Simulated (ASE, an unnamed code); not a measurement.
A thermal frame of ZrB2 (AlB2 type), cell Zr36B72, begun in the crystal structure [in the CHGNet run: it stayed crystalline; mean temperature 298 K (target 300 K); density 5.98 g/cm³], from MD with the machine-learned potential CHGNet 0.3.0 in ASE at 300 K. DFT level: PBE (plane waves, PAW; the unnamed code).

```yaml
plane_wave_cutoff: 420 eV
k-points: one point, (1/4, 1/4, 1/4)
Fermi-Dirac width: 0.086 eV
spin: not polarised; no spin-orbit coupling
```

A check of the k-sampling: on the last frame of the same run a denser mesh moved the PBE forces by 0.057 eV/Å rms, the static pressure by 0.01 GPa and the free energy by 1 meV/atom. CHGNet's forces on these frames are only 0.53 times the DFT ones, so the atoms are displaced more than DFT's own dynamics would at this temperature.

```yaml
crystal:
  lattice:
    - [9.57597, 0.00000, 0.00000]
    - [0.00000, 11.06247, 0.00000]
    - [0.00000, 0.00000, 10.64780]
  atoms:
    - { symbol: Zr, position: [0.99372, 0.00747, 0.98937] }
    - { symbol: B, position: [0.15685, 0.09062, 0.17171] }
    - { symbol: B, position: [0.98837, 0.16388, 0.16740] }
    - { symbol: Zr, position: [0.15959, 0.25553, 0.99480] }
    - { symbol: B, position: [0.98701, 0.33053, 0.16192] }
    - { symbol: B, position: [0.15213, 0.41839, 0.16325] }
    - { symbol: Zr, position: [0.97591, 0.00467, 0.33220] }
    - { symbol: B, position: [0.15992, 0.08066, 0.49568] }
    - { symbol: B, position: [0.98979, 0.16887, 0.49691] }
    - { symbol: Zr, position: [0.15879, 0.25426, 0.33160] }
    - { symbol: B, position: [0.98941, 0.33366, 0.50722] }
    - { symbol: B, position: [0.16009, 0.42366, 0.50474] }
    - { symbol: Zr, position: [0.98738, 0.99917, 0.66555] }
    - { symbol: B, position: [0.16456, 0.08590, 0.82874] }
    - { symbol: B, position: [0.99774, 0.17525, 0.82528] }
    - { symbol: Zr, position: [0.16016, 0.24248, 0.66345] }
    - { symbol: B, position: [0.98997, 0.34004, 0.82371] }
    - { symbol: B, position: [0.16238, 0.41780, 0.84016] }
    - { symbol: Zr, position: [0.98300, 0.49187, 0.98983] }
    - { symbol: B, position: [0.15238, 0.58297, 0.15036] }
    - { symbol: B, position: [0.99537, 0.67169, 0.15368] }
    - { symbol: Zr, position: [0.16007, 0.75656, 0.99408] }
    - { symbol: B, position: [0.99276, 0.84650, 0.16686] }
    - { symbol: B, position: [0.15714, 0.92592, 0.17361] }
    - { symbol: Zr, position: [0.99141, 0.50453, 0.33056] }
    - { symbol: B, position: [0.16251, 0.57958, 0.49307] }
    - { symbol: B, position: [0.99000, 0.66381, 0.49106] }
    - { symbol: Zr, position: [0.16461, 0.75035, 0.33582] }
    - { symbol: B, position: [0.98309, 0.83118, 0.49845] }
    - { symbol: B, position: [0.16453, 0.91218, 0.51058] }
    - { symbol: Zr, position: [0.99477, 0.50337, 0.64747] }
    - { symbol: B, position: [0.14567, 0.58018, 0.83575] }
    - { symbol: B, position: [0.99370, 0.66716, 0.83934] }
    - { symbol: Zr, position: [0.16057, 0.75035, 0.66847] }
    - { symbol: B, position: [0.99324, 0.83608, 0.82276] }
    - { symbol: B, position: [0.15317, 0.92508, 0.83464] }
    - { symbol: Zr, position: [0.32015, 0.00404, 0.99309] }
    - { symbol: B, position: [0.48751, 0.08015, 0.16029] }
    - { symbol: B, position: [0.32127, 0.17932, 0.16222] }
    - { symbol: Zr, position: [0.49360, 0.25255, 0.00067] }
    - { symbol: B, position: [0.33574, 0.33964, 0.15404] }
    - { symbol: B, position: [0.49738, 0.42553, 0.16412] }
    - { symbol: Zr, position: [0.31818, 0.00121, 0.33374] }
    - { symbol: B, position: [0.49592, 0.07593, 0.49322] }
    - { symbol: B, position: [0.33430, 0.16156, 0.49578] }
    - { symbol: Zr, position: [0.48767, 0.26107, 0.32527] }
    - { symbol: B, position: [0.31841, 0.33578, 0.48557] }
    - { symbol: B, position: [0.49024, 0.42208, 0.49452] }
    - { symbol: Zr, position: [0.32682, 0.00146, 0.66631] }
    - { symbol: B, position: [0.48611, 0.09016, 0.82006] }
    - { symbol: B, position: [0.31891, 0.17161, 0.82471] }
    - { symbol: Zr, position: [0.48987, 0.24885, 0.65985] }
    - { symbol: B, position: [0.32435, 0.33798, 0.82575] }
    - { symbol: B, position: [0.48650, 0.42256, 0.82324] }
    - { symbol: Zr, position: [0.32870, 0.49752, 0.99778] }
    - { symbol: B, position: [0.47690, 0.58147, 0.17792] }
    - { symbol: B, position: [0.31287, 0.67114, 0.15932] }
    - { symbol: Zr, position: [0.49509, 0.75928, 0.99540] }
    - { symbol: B, position: [0.31404, 0.83138, 0.15284] }
    - { symbol: B, position: [0.49405, 0.91213, 0.16232] }
    - { symbol: Zr, position: [0.31991, 0.50747, 0.32631] }
    - { symbol: B, position: [0.48776, 0.57939, 0.49445] }
    - { symbol: B, position: [0.32580, 0.66419, 0.50660] }
    - { symbol: Zr, position: [0.47937, 0.75437, 0.32748] }
    - { symbol: B, position: [0.33011, 0.83875, 0.50241] }
    - { symbol: B, position: [0.49728, 0.91549, 0.49555] }
    - { symbol: Zr, position: [0.32701, 0.49915, 0.66921] }
    - { symbol: B, position: [0.49277, 0.59409, 0.83155] }
    - { symbol: B, position: [0.31972, 0.66448, 0.83389] }
    - { symbol: Zr, position: [0.48675, 0.75117, 0.66613] }
    - { symbol: B, position: [0.31853, 0.83398, 0.82694] }
    - { symbol: B, position: [0.47894, 0.92731, 0.82848] }
    - { symbol: Zr, position: [0.65869, 0.99999, 0.98393] }
    - { symbol: B, position: [0.80657, 0.09431, 0.14772] }
    - { symbol: B, position: [0.65049, 0.17026, 0.15079] }
    - { symbol: Zr, position: [0.82135, 0.25836, 0.99066] }
    - { symbol: B, position: [0.65165, 0.33940, 0.17570] }
    - { symbol: B, position: [0.82458, 0.41877, 0.16890] }
    - { symbol: Zr, position: [0.65276, 0.00287, 0.31498] }
    - { symbol: B, position: [0.81821, 0.09037, 0.50209] }
    - { symbol: B, position: [0.65674, 0.17740, 0.48903] }
    - { symbol: Zr, position: [0.81572, 0.24993, 0.33672] }
    - { symbol: B, position: [0.65449, 0.33608, 0.49590] }
    - { symbol: B, position: [0.82220, 0.41803, 0.49720] }
    - { symbol: Zr, position: [0.66764, 0.00035, 0.66131] }
    - { symbol: B, position: [0.83252, 0.08336, 0.82402] }
    - { symbol: B, position: [0.65510, 0.16895, 0.82937] }
    - { symbol: Zr, position: [0.82917, 0.25065, 0.66551] }
    - { symbol: B, position: [0.65334, 0.33889, 0.82405] }
    - { symbol: B, position: [0.82143, 0.42578, 0.83464] }
    - { symbol: Zr, position: [0.66066, 0.50151, 0.00917] }
    - { symbol: B, position: [0.81535, 0.58658, 0.16898] }
    - { symbol: B, position: [0.64912, 0.67368, 0.15746] }
    - { symbol: Zr, position: [0.83279, 0.76410, 0.99043] }
    - { symbol: B, position: [0.65196, 0.83397, 0.15726] }
    - { symbol: B, position: [0.82742, 0.92692, 0.15620] }
    - { symbol: Zr, position: [0.65865, 0.51076, 0.33125] }
    - { symbol: B, position: [0.82368, 0.58629, 0.50300] }
    - { symbol: B, position: [0.64397, 0.67592, 0.49136] }
    - { symbol: Zr, position: [0.83016, 0.75578, 0.31954] }
    - { symbol: B, position: [0.65731, 0.82749, 0.49030] }
    - { symbol: B, position: [0.81561, 0.92016, 0.49529] }
    - { symbol: Zr, position: [0.65396, 0.49880, 0.65880] }
    - { symbol: B, position: [0.82094, 0.59201, 0.82823] }
    - { symbol: B, position: [0.66766, 0.66782, 0.84426] }
    - { symbol: Zr, position: [0.81937, 0.74534, 0.66636] }
    - { symbol: B, position: [0.65108, 0.82486, 0.82573] }
    - { symbol: B, position: [0.82587, 0.92166, 0.82717] }
```

Forces from the machine-learned potential CHGNet 0.3.0 on some atoms (eV/Å):

```tsv
atom	Fx Fy Fz
Zr16	-0.062 0.869 -0.502
B23	0.098 -0.428 -0.336
B24	-0.094 -0.268 -0.504
Zr28	-0.824 0.437 -0.089
B35	-0.201 -0.017 0.389
B39	0.246 -0.879 0.034
B45	-0.726 0.342 -0.131
B48	-0.229 -0.547 -0.072
B51	0.747 0.050 0.380
B53	0.075 -0.255 0.280
B54	0.634 -0.168 0.525
B65	-0.279 -0.550 -0.116
B89	0.150 -0.111 0.362
B95	0.617 0.092 0.182
B105	-1.346 -0.001 -0.573
B107	0.397 1.281 0.095
```

Task: Give the DFT forces on the same atoms (eV/Å), the static pressure (no kinetic part).

Result: 
| atom | Fx Fy Fz |
|---|---|
| Zr16 | -0.153 2.019 -0.813 |
| B23 | 0.043 -0.736 -0.786 |
| B24 | -0.082 -0.533 -1.049 |
| Zr28 | -1.745 0.598 -0.739 |
| B35 | -0.330 0.064 0.788 |
| B39 | 0.475 -1.438 0.142 |
| B45 | -1.186 0.667 -0.108 |
| B48 | -0.156 -0.787 -0.068 |
| B51 | 1.337 -0.078 0.610 |
| B53 | -0.093 -0.505 0.410 |
| B54 | 1.107 -0.459 0.903 |
| B65 | -0.664 -0.920 -0.289 |
| B89 | 0.160 -0.250 0.617 |
| B95 | 0.828 0.325 0.209 |
| B105 | -1.718 0.142 -1.273 |
| B107 | 0.779 2.018 0.267 |
- static pressure (no kinetic part) = -1.49 GPa
